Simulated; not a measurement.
A periodic model of amorphous Si36O47N18 on 4H silicon carbide (0001): The first 96 atoms are the crystal; the cell repeats, so the film has two interfaces. The lateral cell is the crystal's; the film's thickness and make-up were set by hand, and it can trade atoms with the crystal's faces.

The film was packed at random, melted and quenched on the CHGNet potential while the crystal's atoms were held, annealed with the faces free, and all was then relaxed with DFT. O and N atoms were pushed apart under 1.9 Å during the dynamics, to hinder bonds among them. The hot cell started wider than the set density and was brought back towards it in steps. It is the lowest in DFT energy of 8 quenches. It is a model cell: composition and starting density were chosen by hand. No dispersion term was used.

```
CELL_PARAMETERS angstrom
      9.28226     0.00000     0.00000
      0.00000    10.71824     0.00000
      0.00000     0.00000    24.57846
ATOMIC_POSITIONS crystal
  C  0.99989 0.16626 0.02489
  C  0.16010 0.41597 0.01407
  C  0.99155 0.66506 0.01718
  C  0.16658 0.91222 0.00995
  C  0.32908 0.16585 0.00971
  C  0.50251 0.41080 0.00461
  C  0.33119 0.66742 0.01617
  C  0.50989 0.92380 0.00871
  C  0.66982 0.16311 0.01605
  C  0.83965 0.42473 0.01138
  C  0.65961 0.66536 0.00979
  C  0.82654 0.92479 0.01261
  C  0.99994 0.99528 0.11623
  C  0.16883 0.24765 0.11854
  C  0.99991 0.49679 0.12013
  C  0.16268 0.74755 0.11616
  C  0.33181 0.99703 0.11318
  C  0.49769 0.24794 0.11422
  C  0.33308 0.49532 0.11440
  C  0.50069 0.75029 0.11468
  C  0.66508 0.99755 0.12223
  C  0.83277 0.25037 0.11613
  C  0.66397 0.49751 0.11394
  C  0.82940 0.74893 0.11603
  C  0.16724 0.07815 0.22021
  C  0.00226 0.32817 0.22071
  C  0.16741 0.57927 0.22037
  C  0.99993 0.82865 0.21999
  C  0.49867 0.07967 0.21951
  C  0.33273 0.32974 0.22034
  C  0.49722 0.57969 0.21904
  C  0.33409 0.82944 0.21807
  C  0.83667 0.07989 0.21912
  C  0.66457 0.32857 0.21822
  C  0.83130 0.57943 0.21906
  C  0.66702 0.82847 0.22063
  C  0.00190 0.99280 0.32438
  C  0.16997 0.24146 0.32585
  C  0.99699 0.49453 0.32218
  C  0.17262 0.74393 0.32292
  C  0.33603 0.99059 0.32176
  C  0.49739 0.24232 0.32262
  C  0.32966 0.49319 0.32713
  C  0.50212 0.74576 0.32297
  C  0.67421 0.99634 0.32030
  C  0.83481 0.24607 0.31990
  C  0.66253 0.49399 0.32027
  C  0.83665 0.74481 0.32300
  Si 0.00123 0.99826 0.03792
  Si 0.16659 0.24943 0.04190
  Si 0.00127 0.49928 0.04493
  Si 0.16939 0.74454 0.03713
  Si 0.33703 0.99891 0.03342
  Si 0.49552 0.24868 0.03565
  Si 0.33244 0.50390 0.03391
  Si 0.49242 0.75167 0.03455
  Si 0.66201 0.99910 0.04834
  Si 0.83562 0.25553 0.03693
  Si 0.66380 0.49749 0.03540
  Si 0.82254 0.75060 0.03836
  Si 0.16657 0.07929 0.14168
  Si 0.00075 0.32929 0.14335
  Si 0.16897 0.58131 0.14175
  Si 0.99871 0.82953 0.14203
  Si 0.49560 0.08199 0.14171
  Si 0.33408 0.33229 0.14238
  Si 0.49684 0.58211 0.13947
  Si 0.33200 0.83024 0.13970
  Si 0.83587 0.08246 0.14179
  Si 0.66412 0.33088 0.14036
  Si 0.83033 0.58124 0.14113
  Si 0.66397 0.82908 0.14338
  Si 0.00071 0.99540 0.24665
  Si 0.16820 0.24346 0.24756
  Si 0.99905 0.49534 0.24349
  Si 0.16902 0.74654 0.24436
  Si 0.33352 0.99441 0.24434
  Si 0.49749 0.24556 0.24460
  Si 0.33182 0.49484 0.24612
  Si 0.49967 0.74602 0.24437
  Si 0.66974 0.99678 0.24297
  Si 0.83430 0.24578 0.24363
  Si 0.66396 0.49548 0.24248
  Si 0.83368 0.74589 0.24497
  Si 0.99845 0.16102 0.35794
  Si 0.15874 0.40628 0.34930
  Si 0.00449 0.66234 0.34469
  Si 0.16839 0.91031 0.34702
  Si 0.33379 0.15272 0.35070
  Si 0.49882 0.40891 0.34634
  Si 0.33907 0.66121 0.34967
  Si 0.50898 0.91332 0.34432
  Si 0.67118 0.16405 0.34260
  Si 0.82789 0.40983 0.33994
  Si 0.66909 0.66041 0.34626
  Si 0.83677 0.91052 0.34897
  Si 0.81288 0.67540 0.67411
  Si 0.07021 0.06837 0.53787
  Si 0.10316 0.73445 0.70441
  Si 0.56081 0.71570 0.75614
  Si 0.28229 0.98087 0.45839
  Si 0.27328 0.18187 0.93606
  Si 0.49941 0.42114 0.79714
  Si 0.60467 0.18537 0.54427
  Si 0.46283 0.42508 0.92417
  Si 0.21791 0.92120 0.89342
  Si 0.05130 0.45839 0.71401
  Si 0.53255 0.07557 0.43772
  Si 0.18188 0.29570 0.79833
  Si 0.04636 0.91396 0.64567
  Si 0.67436 0.27544 0.71938
  Si 0.51895 0.84860 0.86412
  Si 0.88653 0.50435 0.94434
  Si 0.33198 0.90246 0.70036
  Si 0.13542 0.36937 0.94070
  Si 0.79886 0.99826 0.58814
  Si 0.87065 0.90273 0.48092
  Si 0.35393 0.69020 0.48111
  Si 0.96910 0.40002 0.45333
  Si 0.09419 0.89170 0.77776
  Si 0.61822 0.98902 0.94566
  Si 0.62407 0.63932 0.93611
  Si 0.65196 0.32283 0.44096
  Si 0.48861 0.82104 0.54229
  Si 0.54265 0.65736 0.60128
  Si 0.79563 0.46460 0.63767
  Si 0.43661 0.15104 0.65640
  Si 0.36603 0.59881 0.70466
  Si 0.03252 0.65526 0.47568
  Si 0.88319 0.05069 0.70892
  Si 0.10811 0.20722 0.64640
  Si 0.90415 0.26851 0.55807
  O  0.22865 0.04118 0.51757
  O  0.09764 0.21622 0.93656
  O  0.96286 0.03287 0.48834
  O  0.86460 0.40265 0.58288
  O  0.17348 0.91023 0.41644
  O  0.49860 0.18721 0.59619
  O  0.42948 0.57936 0.64305
  O  0.09881 0.90133 0.84392
  O  0.56822 0.98768 0.88161
  O  0.71118 0.72744 0.72392
  O  0.25475 0.95246 0.75665
  O  0.75047 0.91351 0.53388
  O  0.55924 0.82361 0.80073
  O  0.93354 0.28400 0.49279
  O  0.52444 0.40626 0.41462
  O  0.95489 0.52378 0.49138
  O  0.82330 0.89975 0.41817
  O  0.00692 0.43544 0.90586
  O  0.62362 0.31419 0.50728
  O  0.29124 0.06110 0.89643
  O  0.52742 0.20054 0.70706
  O  0.41942 0.76396 0.71456
  O  0.78089 0.98692 0.65490
  O  0.97202 0.63772 0.95961
  O  0.27894 0.21069 0.65587
  O  0.95217 0.77661 0.50080
  O  0.46573 0.57850 0.92164
  O  0.74364 0.54157 0.90988
  O  0.70092 0.35148 0.66298
  O  0.36361 0.65577 0.41708
  O  0.34927 0.82592 0.87574
  O  0.05091 0.34180 0.66631
  O  0.99085 0.95614 0.58222
  O  0.80162 0.17264 0.73038
  O  0.19340 0.64804 0.50126
  O  0.80955 0.39924 0.41637
  O  0.14157 0.89156 0.95126
  O  0.54122 0.93392 0.41147
  O  0.42923 0.00237 0.66935
  O  0.11506 0.40403 0.41728
  O  0.64938 0.36458 0.77059
  O  0.62923 0.76263 0.89842
  O  0.01928 0.66460 0.41096
  O  0.54471 0.07348 0.50490
  O  0.53431 0.40316 0.86171
  O  0.35079 0.35805 0.77764
  O  0.93665 0.96010 0.75904
  N  0.37502 0.85528 0.49049
  N  0.35545 0.11279 0.42355
  N  0.20320 0.83997 0.66003
  N  0.30826 0.33855 0.91630
  N  0.79633 0.94711 0.95809
  N  0.48042 0.57101 0.76111
  N  0.04086 0.06807 0.67351
  N  0.54390 0.82023 0.60596
  N  0.05994 0.39500 0.77402
  N  0.18192 0.58778 0.70467
  N  0.89965 0.53495 0.68728
  N  0.66264 0.17499 0.41510
  N  0.48460 0.65798 0.53042
  N  0.95152 0.77999 0.66504
  N  0.66610 0.14026 0.96013
  N  0.77483 0.15177 0.56848
  N  0.71145 0.60542 0.62190
  N  0.06297 0.19926 0.57730
```

The numbers are results of PBE, scalar-relativistic without spin-orbit coupling (plane waves to 420 eV, PAW), not measurements. Sampling: a 3×2×1 Γ-centred mesh; Fermi-Dirac width 0.01 eV; collinear spin, started from moments on atoms (at the end a net moment of 2.0 μB). On the 2D mesh stress components reach 2.5 GPa and force components 0.07 eV/Å. The crystal spans z = 0.1 to 8.8 Å (c = 24.6 Å).

The crystal's two faces differ, so a field can run across the layers.

The quench (nominally 1100 K/ps over its main leg) was far faster than any real one, so the model tends to hold more defects than a real film. Values belong to this one cell and scatter from quench to quench.

log10 of the states by slice (weights in the atoms' Voronoi cells, binned by the atoms' height, so slices without atoms are blank; states per eV and 1 Å slice, plus 0.01; Gaussian width 0.15 eV), x = z in Å, y = E - EF in eV:

```
|9688088590867776877745673|
|9678088490767776876745673|
|8678078480767776876745674|
|8678077480767766776734674|
|8578077480766665776735673|
|7578077380766664776735563|
|8578077380666664776745563|
|7578078380655564775634453|
|6467077380645554775522342|
|6467067370545664675522232|
|6456056370546765554311231|
|4134056270536765543200121|
|7344045170424543321101265|
|7444044060301100000101376|
|5132022250202000000000143|
|7154044470424100010401140|
|7154044370423000242702440|
|6343033060301000242701453|
|8555044070301000010401476|
|7444032040100000010401376|
|7455042020000001352701365|
|8566064140100001352802476|
|8576075260200010441702575|
|8587086470401112541803674|
|9588087580513516431504674|
|9688097590725728554515674|
|9698097590736738775616784|
|9698098590837657775616784|
|9698098590836566866727785|
|9698098690846556766837885|
|9698098690846575775847885|
|9698098690847686876858985|
|9688098590848777887858985|
|9688098590959777988858985|
|9688098590959787988858885|
|9588088590959787988858885|
|9688088590959787988868885|
|9688088590969786988868885|
|9688088590969786988777885|
```
Scale: ten equal steps from -2.000 (start of '0') to 1.144 (end of '9'), in the order '0123456789'; x runs from 0.492 to 24.1, y from -6.00 (bottom) to 3.50 (top).

The film has filled gap states; no band offsets are read from this model.
